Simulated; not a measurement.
**Zn, thickness series**

The reference is Zn in the hcp (Mg type) structure (space group P6_3/mmc, No. 194; a = 2.623 Å, c = 5.189 Å). Axes: x lies along a and z along c of the hexagonal cell.

Free-standing slabs normal to the z axis with 15 Å of vacuum; in-plane cell held at bulk.

All numbers come from PBE (PAW; 420 eV plane waves; no spin-orbit coupling).

Notes on the quantities. excess energy per area of both faces: slab less bulk energy over the cell's area: twice a surface energy (uncertain by up to 0.2 J/m²); layer's space group: with vacuum.

```tsv
variant	excess energy per area of both faces	layer's space group	thickness between the outermost nuclei
1 layer	0.86 J/m²	P6/mmm (No. 191)	–
2 layers	0.69 J/m²	P-3m1 (No. 164)	2.56 Å
3 layers	0.6 J/m²	P-6m2 (No. 187)	5.11 Å
4 layers	0.6 J/m²	___	7.43 Å
5 layers	___	P-6m2 (No. 187)	10.09 Å
6 layers	___	___	12.83 Å
7 layers	0.6 J/m²	P-6m2 (No. 187)	15.37 Å
```

Problem. Some entries are withheld; estimate them.

Solution. 
- 4 layers, layer's space group: P-3m1 (No. 164)
- 5 layers, excess energy per area of both faces: 0.7 J/m²
- 6 layers, excess energy per area of both faces: 0.6 J/m²
- 6 layers, layer's space group: P-3m1 (No. 164)

The excess energy carries the mismatch between the slab's and the bulk's meshes. Relaxations keep the symmetry of their start, so a distortion to a lower symmetry or another phase is not found.
